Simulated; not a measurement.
Band offsets of SrZrO3 less SrTiO3 at a (001) junction, both in the cubic perovskite type (SrZrO3 held in this type, which need not be the stable form; untilted and non-polar, as the cell's symmetry holds it, where a distortion can lie lower) on the lattice of SrZrO3, plain interfaces, from a 4/4 superlattice relaxed at PBE. Every level ran on that geometry; hybrids on coarser meshes.

Levels used, each named beside its values: PBE (plane waves to 420 eV, PAW); HSE06 (plane waves to 420 eV, PAW). Geometries and values that name no level are of the first. Spin–orbit coupling is left out; the runs are not spin-polarised; PBE gaps are too small against experiment. Its k-point mesh 6×6×1, Fermi–Dirac width 0.01 eV. HSE06 ran on meshes of its own (5×5×5, 4×4×1); its edges and gaps are taken over the mesh and over extra points off it, mostly where PBE has its edges.

```tsv
level	valence offset (eV)	conduction offset (eV)	alignment
PBE	-0.20	–	–
HSE06 edges, PBE line-up	(withheld)	(withheld)	(withheld)
HSE06	(withheld)	(withheld)	–
```

### Question
Some entries are withheld; supply them.

### Answer

- HSE06 edges, PBE line-up, valence offset (eV): -0.20
- HSE06 edges, PBE line-up, conduction offset (eV): +1.60
- HSE06 edges, PBE line-up, alignment: type I
- HSE06, valence offset (eV): -0.15
- HSE06, conduction offset (eV): +1.64

Against the last row, PBE's valence offset differs by -0.05 eV (PBE less that row).
